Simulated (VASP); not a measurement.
**BaF2: transverse stress against strain**

BaF2 (fluorite, Fm-3m, 20.723 Å³/atom and stress up to 0.22 GPa in the relaxed cell, cube axes along x, y and z) under a strain ε along a cube axis (axis z), the other axes held. PBE in VASP (plane waves, PAW), 600 eV, 8×8×8 Γ-centred mesh, Gaussian smearing 0.05 eV; ions are relaxed, or left where forces stay under 0.02 eV/Å, within the symmetry of each cell. Stress is positive for a compressed cell.

Here s stands for strain and y for stress xx.

```csv
strain (%),stress xx (GPa)
-3.00,?
-1.00,0.16
0.00,-0.22
0.50,-0.40
1.00,-0.57
1.50,-0.74
```

The 5 complete rows are fitted with a straight line, y against s. Means: s 0.40000, y -0.354. About the means, the sum of products is -1.3320 and the sum of squares of s is 3.7000; the slope is their ratio. Least squares gives y = -0.210 - 0.3600·s. Residuals (row less fit): 0.010, -0.010, -0.010, 0.000, 0.010; standard error 0.012 (degrees of freedom: 3). The slope gives the elastic constant C12 = 36.0 ± 0.6 GPa (± standard error of the fit, which holds the terms cut off).

**Question.** What does the fit predict for y at s = -3.00, and how far is the calculated value from it?

**Answer.** y = -0.210 - 0.3600 × (-3.0) = 0.870 GPa. The calculation gives 1.02 GPa, 0.150 GPa above the prediction (8.5 % of the range of y in the table). The row lies outside the fitted rows, so this is an extrapolation. From the scatter of the fitted rows alone, a prediction at this place has a standard error of 0.024 GPa, so the miss is 6.2 times that.

A polynomial of degree 2 through the 10 other runs of the series gives 1.01 there, so most of the miss is curvature that the fit leaves out. Rows are the converged runs of the series near zero and its far end, less any whose ions stayed unrelaxed beside relaxed ones; series whose fitted rows scatter by over a few per cent of the range, as at a crossing or softening among them, aren't shown in this form. Most that stay on the fit to the last digits aren't either.
